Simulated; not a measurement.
Start of a relaxation of a one-dimensional MgTe body, 2 atoms a period:

```
CELL_PARAMETERS angstrom
     11.00000     0.00000     0.00000
      0.00000    11.00000     0.00000
      0.00000     0.00000     5.27400
ATOMIC_POSITIONS crystal
  Mg 0.50000 0.50000 0.00000
  Te 0.50000 0.50000 0.50000
```

These are PBE (plane waves to 420 eV, PAW) values and carry that method's errors. Mesh 1×1×58. No spin polarisation. Periodic along z alone, with about 11 Å of vacuum beside it. A hypothetical model. Values not marked SOC lack spin–orbit coupling. Fermi–Dirac width 0.02 eV. The period is free, but symmetry holds the atoms in a straight, evenly spaced chain, so buckling and pairing are not tested.

**Question.** What does it relax into within this symmetry, and how much energy is released?

**Answer.** The free energy falls by 0.067 eV a period.

```
CELL_PARAMETERS angstrom
     11.00000     0.00000     0.00000
      0.00000    11.00000     0.00000
      0.00000     0.00000     5.08267
ATOMIC_POSITIONS crystal
  Mg 0.50000 0.50000 0.00000
  Te 0.50000 0.50000 0.50000
```
